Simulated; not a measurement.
Consider a 16-atom cell of Pb(Se,Te) started in the rock salt structure, site fractions Se 0.750, Te 0.250, short-range order -0.11 in the first shell of the mixed sites (0 is random, a negative value favours unlike neighbours), space group Cmmm at the end, an ordered arrangement that its symmetry holds. Its start:

```yaml
crystal:
  lattice:
    - [0.00017, 6.29744, 6.29688]
    - [6.29744, 0.00017, 6.29688]
    - [6.29762, 6.29762, 0.00000]
  atoms:
    - { symbol: Pb, position: [0.00642, 0.00642, 0.99358] }
    - { symbol: Pb, position: [0.00642, 0.00642, 0.49358] }
    - { symbol: Pb, position: [0.01303, 0.48697, 0.00000] }
    - { symbol: Pb, position: [0.01303, 0.48697, 0.50000] }
    - { symbol: Pb, position: [0.48697, 0.01303, 0.00000] }
    - { symbol: Pb, position: [0.48697, 0.01303, 0.50000] }
    - { symbol: Pb, position: [0.49358, 0.49358, 0.00642] }
    - { symbol: Pb, position: [0.49358, 0.49358, 0.50642] }
    - { symbol: Se, position: [0.25000, 0.25000, 0.25000] }
    - { symbol: Se, position: [0.25000, 0.25000, 0.75000] }
    - { symbol: Se, position: [0.25000, 0.75000, 0.25000] }
    - { symbol: Se, position: [0.25000, 0.75000, 0.75000] }
    - { symbol: Se, position: [0.75000, 0.25000, 0.25000] }
    - { symbol: Se, position: [0.75000, 0.25000, 0.75000] }
    - { symbol: Te, position: [0.75000, 0.75000, 0.25000] }
    - { symbol: Te, position: [0.75000, 0.75000, 0.75000] }
```

The mixing enthalpy is taken against the end members in the rock salt type, relaxed in the same cell and mesh.

These are PBE (plane waves to 420 eV, PAW) values and carry that method's errors. Spin–orbit coupling is left out; with elements this heavy it can move edges by tenths of an eV. Its k-point mesh 4×4×4, Fermi–Dirac width 0.01 eV.

```tsv
end member	weight	volume per atom (Å³)	PBE gap (eV)
PbSe	0.750	30.12	0.44
PbTe	0.250	35.51	0.83
```

Predict the alloy's volume, bond lengths, mixing enthalpy and gap.


* **volume per atom**: 31.37 Å³
* **Pb–Se bonds**: 3.133 Å on average, from 3.088 to 3.156 (36)
* **Pb–Te bonds**: 3.220 Å on average, from 3.219 to 3.221 (12)
* **mixing enthalpy per site of the mixed sublattice**: 24 meV
* **departure of the mean lattice parameter from Vegard's line**: under 0.15 %, inside the noise of the relaxations
* **PBE gap over the mesh and listed points off it**: 0.32 eV
